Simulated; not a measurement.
SnO2 (P4_2/mnm), PBEsol with spin-orbit coupling, rigid bands. Band gap 0.93 eV, N_c = 2.03e18 cm⁻³ and N_v = 4.75e19 cm⁻³ at 300 K, conductivity masses along x (a = (4.77, 0.00, 0.00) Å; b = (0.00, 4.77, 0.00) Å; c = (0.00, 0.00, 3.21) Å) of 0.198 mₑ (electrons) and 1.41 mₑ (holes). Take k_BT = 0.02585 eV.

Q: What thermal injection velocity √(2k_BT/πm) limits a ballistic channel along the direction named?

A: 1.21e7 cm/s for electrons and 4.53e6 cm/s for holes, a ratio of √(m_h/m_e) = 2.67, for dilute carriers.

Q: Find the intrinsic carrier density and the intrinsic Fermi level.

A: n_i = √(N_c N_v) exp(−E_g/2k_BT) = 9.82e18 × exp(−17.99) = 1.5e11 cm⁻³. The level lies (k_BT/2) ln(N_v/N_c) = 41 meV from mid-gap (positive towards the conduction band). Each 0.1 eV added to the gap lowers n_i by a factor of 6.9.

Rigid bands with the computed gap, which PBEsol puts far below the measured one, so the real n_i is many orders of magnitude lower; masses take one relaxation time for all states.
